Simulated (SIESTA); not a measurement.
# Several settings converged on the (110) slab of InN (cut from a parent of space group no. 216; 8 atoms in the cell)

```yaml
crystal:
  lattice:
    - [4.95510, 0.00000, 0.00000]
    - [0.00000, 3.50379, 0.00000]
    - [0.00000, 0.00000, 19.25568]
  atoms:
    - { symbol: In, position: [0.00000, 0.75000, 0.45451] }
    - { symbol: In, position: [0.50000, 0.25000, 0.36353] }
    - { symbol: In, position: [0.00000, 0.75000, 0.63647] }
    - { symbol: In, position: [0.50000, 0.25000, 0.54549] }
    - { symbol: N, position: [0.25000, 0.75000, 0.36353] }
    - { symbol: N, position: [0.75000, 0.25000, 0.45451] }
    - { symbol: N, position: [0.25000, 0.75000, 0.54549] }
    - { symbol: N, position: [0.75000, 0.25000, 0.63647] }
```

Base method: LDA PW92, numerical atomic orbitals TZP, PseudoDojo LDA standard norm-conserving potentials (rewritten from UPF to PSML) (SIESTA 5.4.2).

Base settings: XC.functional = LDA; XC.authors = PW92; potentials = PseudoDojo LDA standard; PAO.BasisSize = TZP; PAO.EnergyShift = 0.005 Ry; MeshCutoff = 400 Ry; kgrid.MonkhorstPack = 2 3 1; OccupationFunction = FD; ElectronicTemperature = 20 meV; MaxSCFIterations = 150.

Core times come from one kind of shared machine, to one figure; they scatter so much that a coarser step can look dearer than a finer one, so they don't rank the steps by cost. Runs under 30 s give none.

**The vacuum**

The mesh stays at the base's, so the ladder's end is converged at best in this setting alone.

Only quantities that move along the ladder and can be compared are tabulated; forces are left out, as grid noise moves with the cell; the gap is left out on so coarse a mesh.

```tsv
vacuum between outermost atoms (Å)	free energy less the last step's (meV/atom)	core time / last (rough)
3.0	-118.91	1.0
5.0	-7.68	1.0
7.0	-0.47	0.6
14.0	0.00	0.8
30.0	0.00	1
```

Smallest vacuum between outermost atoms (Å) that holds the free energy within 1 meV/atom of the last step, with all finer ones: 7.0; the step before is off by 7.7 meV/atom.

**The k-point mesh**

Only quantities that move along the ladder and can be compared are tabulated.

```csv
kgrid.MonkhorstPack,free energy less the last step's (meV/atom),largest difference of a force vector from the last step's (eV/Å),gap on the mesh (eV),core time / last (rough)
2 2 1,114.41,0.248,0.237,0.6
2 3 1,20.34,0.058,0.313,0.7
3 4 1,5.35,0.021,0.338,0.5
4 6 1,0.55,0.005,0.352,0.4
13 18 1,0.00,0.000,0.355,1
```

Coarsest kgrid.MonkhorstPack that holds the forces within 0.01 eV/Å of the last step, with all finer ones: 4 6 1; the step before is off by 0.021 eV/Å.

Coarsest kgrid.MonkhorstPack that holds the free energy within 2 meV/atom of the last step, with all finer ones: 4 6 1; the step before is off by 5.3 meV/atom.

On the base run: the starting cell has typed, rounded lattice constants, without a prior relaxation at this level. The slab is cut from that crystal, and its faces are unrelaxed. Its lattice was rescaled by up to half a per cent. Spin polarisation is off, though cut faces can carry moments; a gap of a slab can lie between surface states. Values carry the incompleteness of an atom-centred basis. In the base run, forces exceed 1 eV/Å.
